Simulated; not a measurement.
From total energies to the order of phases: HfO2 with one Sr and one O vacancy

Cells of 16 cation and 32 anion sites of HfO2, atoms and cell relaxed at PBE from the phase named, static lattice at 0 K. Energies are per cation site over the monoclinic cell of the same make-up. Metal guests replace cations. A vacancy empties an O site next to the guests. Where both kinds of O site were run, the lower is taken. These are ordered model cells; other placings weren't searched. The tetragonal start left its phase on relaxing and isn't shown.

Plane-wave PAW runs of the program, PBE at 420 eV, r2SCAN at 500 eV on the PBE geometry, without spin–orbit coupling or a Hubbard term. No spin polarisation.

```
phase                   total energy of the cell, PBE (eV)  volume (Å³)  highest filled to lowest empty level, PBE (eV)  space group at the end
----------------------  ----------------------------------  -----------  ----------------------------------------------  ----------------------
monoclinic                                     -257037.999        577.3                                            3.31                      P1
polar orthorhombic                             -257037.476        560.6                                            3.64                      P1
antipolar orthorhombic                         -257037.937        557.0                                            4.21                      P1
```

Problem. Give each phase's energy per cation site against the monoclinic cell, and name the lowest of the phases shown.

Solution. 
- polar orthorhombic: (-257037.476 − (-257037.999)) eV / 16 = +33 meV
- antipolar orthorhombic: (-257037.937 − (-257037.999)) eV / 16 = +4 meV

At PBE the monoclinic cell is the lowest of those shown, at 0 K; surfaces, strain and heat, which films add, aren't in these numbers. On the same geometries r2SCAN gives +15 meV (polar orthorhombic), -19 meV (antipolar orthorhombic), so there the antipolar cell is the lowest: the order of these two phases hangs on the functional.
